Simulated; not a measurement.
A structure of C (hexagonal diamond (lonsdaleite) start, 32-atom cell) (held in this type by symmetry, stable or not) off equilibrium:

```yaml
crystal:
  lattice:
    - [0.00000, -4.33584, -4.16897]
    - [0.00000, 4.33584, -4.16897]
    - [5.00660, 0.00000, 4.16897]
  atoms:
    - { symbol: C, position: [0.67683, 0.51016, 0.25000] }
    - { symbol: C, position: [0.30183, 0.63516, 0.00000] }
    - { symbol: C, position: [0.80183, 0.13516, 0.00000] }
    - { symbol: C, position: [0.42683, 0.26016, 0.75000] }
    - { symbol: C, position: [0.55183, 0.88516, 0.50000] }
    - { symbol: C, position: [0.05183, 0.38516, 0.50000] }
    - { symbol: C, position: [0.17683, 0.01016, 0.25000] }
    - { symbol: C, position: [0.92683, 0.76016, 0.75000] }
    - { symbol: C, position: [0.44817, 0.11484, 0.50000] }
    - { symbol: C, position: [0.07317, 0.23984, 0.25000] }
    - { symbol: C, position: [0.57317, 0.73984, 0.25000] }
    - { symbol: C, position: [0.19817, 0.86484, 0.00000] }
    - { symbol: C, position: [0.32317, 0.48984, 0.75000] }
    - { symbol: C, position: [0.82317, 0.98984, 0.75000] }
    - { symbol: C, position: [0.94817, 0.61484, 0.50000] }
    - { symbol: C, position: [0.69817, 0.36484, 0.00000] }
    - { symbol: C, position: [0.63516, 0.30183, 0.50000] }
    - { symbol: C, position: [0.26016, 0.42683, 0.25000] }
    - { symbol: C, position: [0.76016, 0.92683, 0.25000] }
    - { symbol: C, position: [0.38516, 0.05183, 0.00000] }
    - { symbol: C, position: [0.51016, 0.67683, 0.75000] }
    - { symbol: C, position: [0.01016, 0.17683, 0.75000] }
    - { symbol: C, position: [0.13516, 0.80183, 0.50000] }
    - { symbol: C, position: [0.88516, 0.55183, 0.00000] }
    - { symbol: C, position: [0.48984, 0.32317, 0.25000] }
    - { symbol: C, position: [0.11484, 0.44817, 0.00000] }
    - { symbol: C, position: [0.61484, 0.94817, 0.00000] }
    - { symbol: C, position: [0.23984, 0.07317, 0.75000] }
    - { symbol: C, position: [0.36484, 0.69817, 0.50000] }
    - { symbol: C, position: [0.86484, 0.19817, 0.50000] }
    - { symbol: C, position: [0.98984, 0.82317, 0.25000] }
    - { symbol: C, position: [0.73984, 0.57317, 0.75000] }
```

The numbers are results of PBE (plane waves to 420 eV, PAW), not measurements. Spin–orbit coupling is left out. Its k-point mesh 3×3×3, Fermi–Dirac width 0.01 eV.

Task: What forces act on the atoms (eV/Å, in the order given), and what is the pressure?

Result: 
| atom | Fx | Fy | Fz |
|---|---|---|---|
| C1 | 0.000 | 0.000 | -0.072 |
| C2 | 0.000 | 0.000 | -0.072 |
| C3 | 0.000 | 0.000 | -0.072 |
| C4 | 0.000 | 0.000 | -0.072 |
| C5 | 0.000 | 0.000 | -0.072 |
| C6 | 0.000 | 0.000 | -0.072 |
| C7 | 0.000 | 0.000 | -0.072 |
| C8 | 0.000 | 0.000 | -0.072 |
| C9 | 0.000 | 0.000 | 0.072 |
| C10 | 0.000 | 0.000 | 0.072 |
| C11 | 0.000 | 0.000 | 0.072 |
| C12 | 0.000 | 0.000 | 0.072 |
| C13 | 0.000 | 0.000 | 0.072 |
| C14 | 0.000 | 0.000 | 0.072 |
| C15 | 0.000 | 0.000 | 0.072 |
| C16 | 0.000 | 0.000 | 0.072 |
| C17 | 0.000 | 0.000 | -0.072 |
| C18 | 0.000 | 0.000 | -0.072 |
| C19 | 0.000 | 0.000 | -0.072 |
| C20 | 0.000 | 0.000 | -0.072 |
| C21 | 0.000 | 0.000 | -0.072 |
| C22 | 0.000 | 0.000 | -0.072 |
| C23 | 0.000 | 0.000 | -0.072 |
| C24 | 0.000 | 0.000 | -0.072 |
| C25 | 0.000 | 0.000 | 0.072 |
| C26 | 0.000 | 0.000 | 0.072 |
| C27 | 0.000 | 0.000 | 0.072 |
| C28 | 0.000 | 0.000 | 0.072 |
| C29 | 0.000 | 0.000 | 0.072 |
| C30 | 0.000 | 0.000 | 0.072 |
| C31 | 0.000 | 0.000 | 0.072 |
| C32 | 0.000 | 0.000 | 0.072 |

Pressure: 4.08 GPa.
